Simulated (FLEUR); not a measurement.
A self-consistent single point of Si (Fd-3m, 2 atoms in the cell) with FLEUR.

Method: PBEsol, all-electron FLAPW (FLEUR), scalar-relativistic valence run with FLEUR.

```
Si
1.0
    0.00000     2.72185     2.72185
    2.72185     0.00000     2.72185
    2.72185     2.72185     0.00000
Si
2
Direct
  0.25000   0.25000   0.25000
  0.00000   0.00000   0.00000
```

Reference input (self-consistent single point, DFT, PBE, all-electron FLAPW (FLEUR), scalar-relativistic valence): Kmax = 3.9 1/bohr; GmaxXC = 15.6 1/bohr; xcFunctional = pbe; jspins = 1; l_soc = F; mode = hist; fermiSmearingEnergy = 0.00183747 Htr; mesh (inpgen div1-3) = 8 8 8; inpgen gamma flag = true; Gmax = 15.6 1/bohr; numbands = 0; maxIterBroyd = 15. This run's input differs from it in these lines:

```diff
@@ -14,2 +14,3 @@
 &comp jspins=1 /
+&exco xctyp='PBEs' /
 &kpt div1=8 div2=8 div3=8 gamma=t /
@@ -26,3 +27,3 @@
       <coreElectrons ctail="T" frcor="F" kcrel="0" coretail_lmax="0"/>
-      <xcFunctional name="pbe" relativisticCorrections="F"/>
+      <xcFunctional name="PBEs" relativisticCorrections="F"/>
       <magnetism jspins="1"/>
```

Log, with long lists cut:

```
 Iteration:     1   Distance:       7.91669643 me/bohr^3
 Iteration:     2   Distance:       7.46958072 me/bohr^3
 Iteration:     3   Distance:       0.88383100 me/bohr^3
 Iteration:     4   Distance:       0.48667110 me/bohr^3
 Iteration:     5   Distance:       0.21744015 me/bohr^3
   [... 3 lines left out ...]
 Iteration:     9   Distance:       0.00207869 me/bohr^3
 Iteration:    10   Distance:       0.00009475 me/bohr^3
 Iteration:    11   Distance:       0.00001357 me/bohr^3
 Iteration:    12   Distance:       0.00000295 me/bohr^3
 Run finished successfully
 Stop message:
   Structural relaxation: Done

[file out, last iteration]
             iter=     13
[...]
          total density-effective poten   -8.9615631300E+02
          total charge density-energy d   -4.0658862404E+01
 Updated energy parameters for spin:           1
[...]
 fermi energy and band-weighting factors:

[...]
FERMIE:
          first approx. to ef    (T=0)  :   0.217461 htr   (energy of the highest occ. eigenvalue)
          number of occ. states  (T=0)  :        116
          first approx. to seigv (T=0)  :   0.250742 htr
          sum of weights of occ. states :   4.000000
          sum of semicore charge        :   0.000000 e
FERHIS:  Fermi-Energy by histogram:
          bandgap                     :   0.019217 htr
   [... lines left out ...]
          charge neutrality (T=0)     :   0.000000    (zero if the highest occ. eigenvalue is "entirely" occupied)
     EF_NEWTON:  Adjust Fermi-Energy by Newton-Method.
 Direct bandgap for spin            1 :    9.2593843687022948E-002  Htr
   [... lines left out ...]
 ---->    (input%tkb*entropy) TS=              0.0000022295 htr
 ---->    free energy=                      -579.0203375398 htr
      extrapolation for T->0
 ---->    total electron energy=            -579.0203364250 htr
 ***** TOTAL FORCES ON ATOMS *****
 TOTAL FORCE FOR ATOM TYPE=  1  X=  1.286   Y=  1.286   Z=  1.286
                       FX_TOT= 0.000000 FY_TOT= 0.000000 FZ_TOT= 0.000000
 Structural relaxation: Done
```

The run converged in 12 iterations. FLEUR gives forces in its relaxation mode, with a further iteration, so its stop message speaks of a relaxation. Against the reference run the gap on the mesh goes from 0.628 to 0.523 eV.

The starting cell comes from a database of computed structures (which also holds hypothetical and non-ambient phases and stackings), without a prior relaxation at this level. Values depend on the basis (sphere radii, cutoffs, local orbitals), which need not be converged.
